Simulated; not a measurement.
# A computed series for KZnF3: response to strain

Consider KZnF$_{3}$ in the cubic perovskite structure (space group Pm-3m, No. 221; a = 4.0523 Å). Axes: x, y, z lie along the cube axes.

Strains are applied to the cell and any free atomic positions relax.

Computed with DFT with PBEsol, PAW potentials and a 420 eV plane-wave cutoff, spin-orbit coupling left out.

Notes on the quantities. energy relative to the base: free energy F.

```csv
uniaxial strain ε_zz (%),energy relative to the base (meV/atom)
0,0.0
0.6,?
1.2,0.8
1.8,1.7
3,4.6
```

Question: Fit ΔE = Aε² + Bε³ (ε in %) to the rows shown and predict the withheld row.

Answer: Least squares on the printed values gives A = 0.558 and B = -0.016 meV/atom (largest residual 0.0 meV/atom); this predicts 0.2 meV/atom, and the run gives 0.2 meV/atom, in agreement.

Whether these cells are dynamically stable was not tested. Many cubic perovskites are stable only at high temperature; tilts and polar distortions were not tested.
